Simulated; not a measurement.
# Response to strain in AlP

The reference is AlP in the zinc blende structure (space group F-43m, No. 216; a = 5.508 Å). Axes: x, y, z lie along the cube axes.

Strains are applied to the cell and any free atomic positions relax.

Method: PBE, PAW, 420 eV (without spin-orbit coupling).

Candidates:
(a) isotropic strain −4.11 %
(b) uniaxial strain ε_xx = −0.29 %
(c) uniaxial strain ε_zz = −1.97 %
(d) uniaxial strain ε_xx = −1.24 %

Before the change:

Smallest direct gap: 3.09 eV

Question: Order them by smallest direct gap, lowest first.

Answer: (b) uniaxial strain ε_xx = −0.29 % (3.10 eV), (d) uniaxial strain ε_xx = −1.24 % (3.15 eV), (c) uniaxial strain ε_zz = −1.97 % (3.19 eV), (a) isotropic strain −4.11 % (3.68 eV)

Stability against distortions was not tested.
